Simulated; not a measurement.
**LaN, pressure series**

Take LaN in the rock salt structure (space group Fm-3m, No. 225; a = 5.251 Å; a model cell) as the base.

Cell and atoms are relaxed at each pressure.

Calculations: plane-wave PAW DFT at the PBEsol level (unnamed code 420 eV), no spin-orbit coupling.

```
P (GPa)  V (Å³/atom)
-------  -----------
-2.00         18.392
-1.00         18.245
0.29          18.062
0.69          18.008
1.50          17.898
3.00          17.703
5.00          17.456
7.50          17.167
10.00         16.897
```

Task: Fit a third-order Birch–Murnaghan equation of state.

Result: Least squares on P(V) = (3B₀/2)[(V₀/V)^(7/3) − (V₀/V)^(5/3)]·[1 + (3/4)(B₀′ − 4)((V₀/V)^(2/3) − 1)] gives V₀ = 18.10 Å³/atom, B₀ = 129 GPa and B₀′ = 3.3.

Load acts through the strain it causes; cell and atoms are relaxed under it. Stability against distortions was not tested. Competing high-pressure phases were not computed. The base started in P3_121 and relaxed to Fm-3m at this level. The final runs are not spin-polarised.
